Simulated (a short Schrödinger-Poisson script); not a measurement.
Stack: symmetric double-gate stack, SiO2 on p-type Si(100), at 77 K.

| layer | material | thickness (nm) | Na (cm⁻³) |
|---|---|---|---|
| 1 | SiO2 | 2.6 | - |
| 2 | Si | 6 | 6e16 |
| 3 | SiO2 | 2.6 | - |

The device is made up for the run: typed textbook-type constants, with dimensions and the other settings drawn at random. SiO2: permittivity 3.9, conduction-band edge (eV) 3.15, gap (eV) 9, electron mass (mₑ) 0.5. Si: permittivity 11.7, conduction-band edge (eV) 0, gap (eV) 1.124, Nv at 300 K (cm⁻³) 3.1e19.

Channel valleys (confinement mass, in-plane density-of-states mass, number): Δ2 0.916, 0.19, 2; Δ4 0.19, 0.417, 4. At the gates, both at one voltage, the conduction-band edge of layer 1 lies 3.19 eV − eVg above the Fermi level of the channel. Gaps are held at their typed values at every temperature. Mesh 0.03 nm at interfaces.

From a short Schrödinger-Poisson script (our own, NumPy): 1D Poisson equation in equilibrium, electrons quantum, Hartree (BenDaniel-Duke, 12 states a valley, the channel's in-plane mass for all, wave functions free to enter the dielectric), parabolic valleys, classical holes, full ionisation, no traps, pinning or gate leakage.

The same stack at other levels of the model or other numerical settings:

```csv
run,sheet density of all electrons at Vg = 1.5 V (cm⁻²),sheet density of all electrons at Vg = 0.3 V (cm⁻²),capacitance of both gates at Vg = 1.5 V (μF/cm²),rough cost against the base
base,2.03e13,3.19e12,2.34,about 1
"electrons treated as classical, Boltzmann",2.34e13,3.98e12,2.63,0.03
"electrons treated as classical, Fermi-Dirac",2.22e13,3.83e12,2.48,0.08
mesh six times as coarse,2.02e13,3.19e12,2.34,0.3
```

The classical rows ignore confinement, and Boltzmann statistics overrate the density once the band edge passes the Fermi level.
